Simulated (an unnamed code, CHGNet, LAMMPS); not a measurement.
**How well does each level of theory give the lattice constant a of L1₀ (CuAu-type) CuAu?**

Reference value: 2.8 Å (measured, temperature not stated, not corrected to a static lattice; as tabulated in Nepal et al. (2019), arXiv:1905.09348).

```csv
level (code),value (Å),difference (%)
Lennard-Jones jacobson2022 (LAMMPS),2.826,+0.93
CHGNet-r²SCAN,2.897,+3.46
LDA (unnamed code),2.787,-0.46
PBE (unnamed code),2.863,+2.25
PBEsol (unnamed code),2.810,+0.36
PBEsol+SOC (unnamed code),2.795,-0.18
PBE-D3(BJ) (unnamed code),2.831,+1.11
PBE-D4 (unnamed code),2.832,+1.14
rVV10 (unnamed code),2.932,+4.71
r²SCAN (unnamed code),2.847,+1.68
HSE06 (unnamed code),2.896,+3.43
PBE0 (unnamed code),2.902,+3.64
```

Leaving aside Lennard-Jones jacobson2022 (doubt noted below): The reference's temperature isn't stated, so close values are not ranked against it. Off by more than 1.25 %, or 1.75 % on the side where a correction would as a rule narrow the miss (bounds picked here): rVV10 (+4.71 %), PBE0 (+3.64 %), CHGNet-r²SCAN (+3.46 %), HSE06 (+3.43 %), PBE (+2.25 %), r²SCAN (+1.68 %).

The reference isn't brought to a static lattice, while the calculations are for one, so the differences are not the levels' errors alone.  Density-functional levels without +SOC have no spin–orbit coupling. Lennard-Jones jacobson2022: the pair parameters belong to the elements and are mixed by rule. HSE06 and PBE0: exact exchange on metals is sensitive to the k mesh, here 10×10×8. Cutoffs and k meshes differ between the levels. The unnamed code's density-functional and Hartree–Fock values are scalar-relativistic unless marked +SOC, with PAW data made under PBE.

Empirical potentials (Lennard-Jones jacobson2022) are fitted to chosen data: where that held the value shown, agreement is built in, and what lay outside the fit can be far off. Machine-learned potentials (CHGNet-r²SCAN) are trained on DFT data: a solid inside that data is no test of them.

Differences are worked out from the printed values.

The unnamed code is a program for electronic structure.
